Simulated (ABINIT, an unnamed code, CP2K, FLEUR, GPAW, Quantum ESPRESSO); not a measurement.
## Code comparison for ZnGa2Se4 (I-4, 7 atoms in the cell)

Self-consistent single point.

```xyz
7
Lattice="-2.7343 2.7343 5.3852 2.7343 -2.7343 5.3852 2.7343 2.7343 -5.3852" Properties=species:S:1:pos:R:3 pbc="T T T"
Zn     0.0000     0.0000     5.3852
Ga     2.7343     0.0000     2.6926
Ga     0.0000     0.0000     0.0000
Se    -1.3276     1.4454     3.9615
Se     1.4454     1.3276     6.8088
Se     4.0619     1.2889    -1.4236
Se     1.2889     1.4067     1.4236
```

All programs got the same cell, k-point mesh and kind of occupations (in the unnamed code's words: kpoints.mp_grid.grid = 3 3 3; scf.occupations.method = fermi_dirac; scf.occupations.width = 0.05 eV); potentials, basis and cutoffs are each program's usual ones.

```tsv
code	model	pressure (GPa)	largest force (eV/Å)	gap on the mesh (eV)	k-points	cutoff
ABINIT	PBEsol, PAW (JTH v2.0 PBE PAW, files made for PBE)	2.81	0.451	1.633	6	60 Ry
Quantum ESPRESSO	PBEsol, GBRV 1.5 ultrasoft (PBESOL) pseudopotentials	2.66	0.444	1.623	6	50 Ry
CP2K	PBEsol, GPW, DZVP-MOLOPT-SR-GTH basis, GTH-PBE potentials (GTH_POTENTIALS)	4.23	0.610	1.569	14	grid 600 Ry
unnamed code	PBEsol, PAW files made with PBE	2.69	0.431	1.631	6	420 eV
GPAW	PBEsol, GPAW PAW datasets PBEsol (made by gpaw-setup)	3.48	0.561	1.656	6	850 eV
FLEUR	PBEsol, all-electron FLAPW (FLEUR), scalar-relativistic valence	–	–	1.634	6	Kmax 3.9 1/bohr
```

A dash marks a value that a program does not give, or that is left out as unsure.

Gaps are read on the mesh.

The spread over the programs that give each value: pressure within 1.57 GPa; largest force within 0.179 eV/Å; gap on the mesh within 0.087 eV.

The starting cell comes from a database of computed structures (which also holds hypothetical and non-ambient phases and stackings), without a prior relaxation at this level. Its lattice was rescaled by a random factor within 2.5 % of one.

Task: Why do the programs differ, and what cannot be compared?

Result: Differences of this kind can come from the potentials, where these differ, and from what each basis and cutoff leave unconverged. The valence holds different numbers of electrons (ABINIT 62, Quantum ESPRESSO 82, CP2K 62, the unnamed code 102, GPAW 42, FLEUR 102). The zero of total energies and Fermi levels follows the potentials and each program's conventions, so they are not compared here. CP2K uses small atom-centred bases, whose incompleteness enters pressures, forces and empty levels differently from a plane-wave cutoff. FLEUR treats all electrons, but the usual bases taken here (sphere radii, linearisation, local orbitals, empty states) were not tested for convergence, so the values are no reference for the others. The unnamed code's pressure is given at a fixed set of plane waves, as the other plane-wave codes print theirs; with its correction for the finite basis it is 2.73 GPa. The programs reduce the same mesh by symmetry to different extents, which changes the work and not the result. In the pressure, CP2K (by 1.48) lies more than 1 GPa from the median of the plane-wave programs. In the force vectors, CP2K (by 0.165) and GPAW (by 0.132) lie more than 0.08 eV/Å from the median of the plane-wave programs.

Left out of this page: SIESTA (unsound by tests on forces, stress, charge or solver warnings).

Keys are those of the unnamed code.
